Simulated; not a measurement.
We look at the formation energy of the neutral Si_i in Si (diamond, Fd-3m). Reaction: 65 Si (diamond) → cell A.

Cell A: a supercell of 64 sites of Si (diamond, Fd-3m) with Si off the lattice sites (10 Si at 2.48–2.77 Å); spin state with PBE: run without spin, k-point mesh 2×2×2.
```xyz
65
Lattice="10.9400 0.0000 0.0000 0.0000 10.9400 0.0000 0.0000 0.0000 10.9400" Properties=species:S:1:pos:R:3 pbc="T T T"
Si     0.0000     0.0000    -0.0345
Si     1.4325     1.4325     1.3025
Si     0.0000     2.7695     2.7350
Si     1.3817     4.1073     4.1167
Si     2.7695     0.0000     2.7350
Si     4.1073     1.3817     4.1167
Si     2.7979     2.7979    -0.0629
Si     4.1151     4.1151     1.3747
Si     0.0000     0.0000     5.5045
Si     1.3817     1.3817     6.8423
Si     0.0000     2.7362     8.2050
Si     1.3603     4.1151     9.5599
Si     2.7362     0.0000     8.2050
Si     4.1151     1.3603     9.5599
Si     2.7404     2.7404     5.4754
Si     4.1031     4.1031     6.8381
Si     0.0000     5.4700    -0.0012
Si     1.3817     6.8327     1.3533
Si     0.0000     8.1705     2.7350
Si     1.4325     9.5075     4.1675
Si     2.7362     5.4700     2.7350
Si     4.1151     6.8249     4.0953
Si     2.7404     8.1995    -0.0054
Si     4.1073     9.5583     1.3533
Si     0.0000     5.4700     5.4712
Si     1.3603     6.8249     6.8500
Si     0.0000     8.2038     8.2050
Si     1.3817     9.5583     9.5677
Si     2.7401     5.4700     8.2050
Si     4.1031     6.8369     9.5719
Si     2.7979     8.1421     5.5328
Si     4.1151     9.5797     6.8500
Si     5.4700     0.0000    -0.0012
Si     6.8327     1.3817     1.3533
Si     5.4700     2.7362     2.7350
Si     6.8249     4.1151     4.0953
Si     8.1705     0.0000     2.7350
Si     9.5075     1.4325     4.1675
Si     8.1995     2.7404    -0.0054
Si     9.5583     4.1073     1.3533
Si     5.4700     0.0000     5.4712
Si     6.8249     1.3603     6.8500
Si     5.4700     2.7401     8.2050
Si     6.8369     4.1031     9.5719
Si     8.2038     0.0000     8.2050
Si     9.5583     1.3817     9.5677
Si     8.1421     2.7979     5.5328
Si     9.5797     4.1151     6.8500
Si     5.4700     5.4700    -0.0051
Si     6.8249     6.8249     1.3747
Si     5.4700     8.2038     2.7350
Si     6.8327     9.5583     4.1167
Si     8.2038     5.4700     2.7350
Si     9.5583     6.8327     4.1167
Si     8.1421     8.1421    -0.0629
Si     9.5075     9.5075     1.3025
Si     5.4700     5.4700     5.4751
Si     6.8369     6.8369     6.8381
Si     5.4700     8.1999     8.2050
Si     6.8249     9.5797     9.5599
Si     8.1999     5.4700     8.2050
Si     9.5797     6.8249     9.5599
Si     8.1995     8.1995     5.4754
Si     9.5583     9.5583     6.8423
Si     0.0000     0.0000     2.7350
```

Reference: Si (diamond, Fd-3m), 64 atoms in the cell, the relaxed perfect crystal repeated, atoms not moved again, k-point mesh 2×2×2 on the run's own vectors.

All numbers come from an electronic-structure code, plane waves with PAW, the program's default PAW set, cutoff 420 eV. The structures are at rest with PBE, within the held lattices; other levels are single points on them. Some cells are metallic or hold partly filled levels, where a hybrid on a coarse mesh is less sure. Neutral cells; Fermi-Dirac smearing of at most 0.05 eV in the solids, energies taken to zero width. The lattices are those relaxed with PBE, so at other levels the solids can be strained, which adds to the spread. Larger cells are relaxed from a start prepared with the learned potential CHGNet till forces fall under 0.03 eV/Å, which some starts already meet. A dispersion term (D3(BJ), or D4 for r2SCAN) was computed beside these levels and is taken off wherever the name lacks it. Nuclei at rest; no vibrational terms. No structure search was made; lower ones may exist. Values are for these cell sizes. Mesh and cell size may move defect energies by 0.1 eV or more. Cell A has symmetry P-43m within 0.02 Å and got no random move, so less symmetric positions, which may lie lower, weren't tried.

**Question.** Give the value at the level PBE.

**Answer.** 3.51 eV, for 65 Si (diamond) → cell A.

**Question.** List the value at the remaining levels and say how far they part.

**Answer.** 
```csv
Functional,value (eV),less PBE
HSE06,4.43,0.92
```

The levels shown span 0.92 eV, from PBE (3.51) to HSE06 (4.43).
